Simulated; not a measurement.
## A computed series for Zn: element substitutions

Start from Zn in the hcp (Mg type) structure (space group P6_3/mmc, No. 194; a = 2.647 Å, c = 4.678 Å).

Each row replaces one element on all its sites; cell and atoms are relaxed.

Method: r2SCAN, no spin-orbit coupling, earlier PAW set.

```tsv
case	shortest interatomic distance	density	c/a ratio
base	2.647 Å	7.65 g/cm³	1.768
Zn → Mn	2.448 Å	8.74 g/cm³	1.623
Zn → In	3.334 Å	7.21 g/cm³	1.648
Zn → Be	2.209 Å	1.89 g/cm³	1.574
```

Whether these cells are dynamically stable was not tested. For Mn and In in this form, whether it has been made was not checked. For Zn → Mn, parallel starting moments were not kept, so its row describes non-magnetic hcp Mn; an antiferromagnetic state may lie lower and have a different cell. The final runs are not spin-polarised. This is not the structure that Mn has at room temperature and ambient pressure. This is not the structure that In has at room temperature and ambient pressure.
